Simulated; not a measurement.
The starting structures come from a database of crystals and need not be the phases stable at ambient conditions.

By LDA and PBEsol, the system below comes out a metal.

Consider the following.

```
CELL_PARAMETERS angstrom
      3.04146     0.00000     0.00000
      0.00000     6.14685     0.00000
      0.00000     0.00000     3.13942
ATOMIC_POSITIONS crystal
  In 0.00000 0.00000 0.99752
  Sb 0.00000 0.50000 0.25248
```

Space group of this cell: Pmm2. The cell is taken as given; by PBEsol its mean pressure is -2.6 GPa.

G/A is the ballistic conductance of the perfect crystal per cross-sectional area, without scattering. The current runs along the normal of the first two printed vectors. All runs by the program, plane waves and PAW, without spin-orbit coupling; the base is PBEsol.

```json
[
 {"run": "base", "mean pressure (GPa)": "-2.6", "G/A, both spins (10¹⁵ S/m²)": "0.81"},
 {"run": "all lengths scaled by 0.98", "mean pressure (GPa)": "0.2", "G/A, both spins (10¹⁵ S/m²)": "0.86"},
 {"run": "all lengths scaled by 1.02", "mean pressure (GPa)": "-4.5", "G/A, both spins (10¹⁵ S/m²)": "[?]"},
 {"run": "lda in place of pbesol", "mean pressure (GPa)": "-3.9", "G/A, both spins (10¹⁵ S/m²)": "0.81"},
 {"run": "lengths across the current scaled by 0.98, ions clamped", "mean pressure (GPa)": "-0.8", "G/A, both spins (10¹⁵ S/m²)": "0.81"},
 {"run": "lengths across the current scaled by 1.02, ions clamped", "mean pressure (GPa)": "-3.8", "G/A, both spins (10¹⁵ S/m²)": "0.79"},
 {"run": "lengths along the current scaled by 0.97, ions clamped", "mean pressure (GPa)": "-1.1", "G/A, both spins (10¹⁵ S/m²)": "[?]"},
 {"run": "lengths along the current scaled by 1.03, ions clamped", "mean pressure (GPa)": "-3.6", "G/A, both spins (10¹⁵ S/m²)": "0.79"}
]
```

Task: Complete the blanks.

Result: 
- all lengths scaled by 1.02, G/A, both spins (10¹⁵ S/m²): 0.78
- lengths along the current scaled by 0.97, ions clamped, G/A, both spins (10¹⁵ S/m²): 0.83
